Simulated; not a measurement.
**MgAl2C2: pressure series**

The reference is MgAl2C2 (space group P-3m1, No. 164; a = 3.391 Å, c = 5.825 Å; a cell from a computed database, its experimental status unchecked).

Cell and atoms are relaxed at each pressure.

Levels (PAW): PBE (420 eV, no SOC); PBEsol (420 eV, spin-orbit coupling left out).

The base cell above is that of PBE; each level relaxes its own structures.

```tsv
case	lattice parameter a, PBE	lattice parameter a, PBEsol
pressure −2 GPa	6.435 bohr	6.404 bohr
pressure −1 GPa	6.421 bohr	6.391 bohr
pressure 3 GPa	6.371 bohr	6.343 bohr
pressure 7 GPa	6.327 bohr	6.300 bohr
pressure 15 GPa	6.250 bohr	6.226 bohr
pressure 30 GPa	6.134 bohr	6.114 bohr
pressure 50 GPa	6.016 bohr	5.998 bohr
pressure 75 GPa	5.903 bohr	5.888 bohr
pressure 100 GPa	5.813 bohr	5.800 bohr
```

PBE lies above PBEsol in every row, by 0.014 bohr to 0.031 bohr. They put the cases in the same order.

Load acts through the strain it causes; cell and atoms are relaxed under it. Whether these cells are dynamically stable was not tested. No other phases were tried under pressure.
